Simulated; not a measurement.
Input:

```
ZnSiP2
1.0
   -2.70926     2.70926     5.15126
    2.70926    -2.70926     5.15126
    2.70926     2.70926    -5.15126
Zn Si P
2 2 4
Direct
  0.00000   0.00000   0.00000
  0.75000   0.25000   0.50000
  0.50000   0.50000   0.00000
  0.25000   0.75000   0.50000
  0.87500   0.85790   0.48290
  0.14210   0.62500   0.01710
  0.37500   0.39210   0.51710
  0.60790   0.12500   0.98290
```

No spin polarisation.

The values are results of an electronic-structure code, PBE, PAW, cutoff 420 eV, no spin-orbit coupling, not measurements. k-mesh 9×9×9 (Γ-centred); smearing 0.05 eV (Fermi–Dirac).

Problem. Predict the band gap.

Solution. 1.15 eV.

Problem. What electron mass does the calculation give?

Solution. 1.7 mₑ along z, 0.26 mₑ across (at Γ).

The cells carry an imposed strain or load. Masses are band curvatures over ±0.01 Å⁻¹ around the edge. No phonon test of stability was made. The cell was made from ZnSiP$_{2}$ in the chalcopyrite structure (space group I-42d, No. 122) by this change: uniaxial strain ε_zz = −2.25 %.
